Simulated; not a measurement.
Na3Sb: response to strain

Start from Na₃Sb (space group P6_3/mmc, No. 194; a = 5.312 Å, c = 9.453 Å). Axes: x lies along a and z along c of the hexagonal cell.

Strains are applied to the cell and any free atomic positions relax.

Level of theory: PBEsol/PAW, without spin-orbit coupling.

Notes on the quantities. pressure: mean of the normal stresses, compression positive.

| case | pressure | volume per atom | electron mass |
|---|---|---|---|
| base | 0.00 GPa | 28.88 Å³ | 0.076 mₑ along c, 0.061 mₑ across (at Γ) |
| uniaxial strain ε_xx = −3.00 % | 0.71 GPa | 28.01 Å³ | 0.063 mₑ along x, 0.071 mₑ along y, 0.080 mₑ along z (at Γ) |
| uniaxial strain ε_xx = −2.25 % | 0.52 GPa | 28.23 Å³ | 0.063 mₑ along x, 0.069 mₑ along y, 0.079 mₑ along z (at Γ) |
| uniaxial strain ε_xx = −1.50 % | 0.34 GPa | 28.44 Å³ | 0.063 mₑ along x, 0.066 mₑ along y, 0.078 mₑ along z (at Γ) |
| uniaxial strain ε_xx = −0.75 % | 0.16 GPa | 28.66 Å³ | 0.077 mₑ along z, 0.063 mₑ across (at Γ) |

With Sb present, leaving out spin-orbit coupling can change the band edges. The levels and masses belong to the bands next to the band gap. Effective masses come from finite differences of ±0.01 Å⁻¹. Whether these cells are dynamically stable was not tested.
